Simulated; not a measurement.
H on the 1x1 (0001) surface of hcp Co, ferromagnetic, one in a 3x3 cell, energies for each (48.4 Å²). Energies are against ½ H2(g), without zero-point or thermal terms; each row is named by its start.

Method: PBE (plane waves to 420 eV, PAW).

Set-up: 37 atoms, 6.0 Å thick at the start under the adsorbate (thin: gaps and levels are the slab's own); mesh 5x5x1; 0.1 eV smearing; dipole correction on; 18 atoms held, the rest relaxed; each run with such symmetry as its start has; spin-polarised, no spin-orbit, no U, no dispersion correction.

A negative adsorption energy means that the adsorbate is more stable on the surface than in its reference. Heights count from the host atoms within 0.3 Å of the top one.

| starting site | E_ads (eV) | height (Å) | nearest host atom (Å) | bonded to | Δ work function (eV) | lateral drift (Å) | moment (μB) |
|---|---|---|---|---|---|---|---|
| top Co | 0.09 | 1.51 | Co 1.51 | Co | 0.05 | 0.0 | 60.5 |
| hollow Co-Co-Co | -0.55 | 0.99 | Co 1.74 | 3 Co | -0.01 | 0.0 | 60.6 |
| hollow Co-Co-Co over Co at depth 2.0 Å | … | … | Co 1.75 | 3 Co | 0.00 | 0.0 | 60.7 |

Complete the blanks.


- hollow Co-Co-Co over Co at depth 2.0 Å, E_ads (eV): -0.51
- hollow Co-Co-Co over Co at depth 2.0 Å, height (Å): 1.00
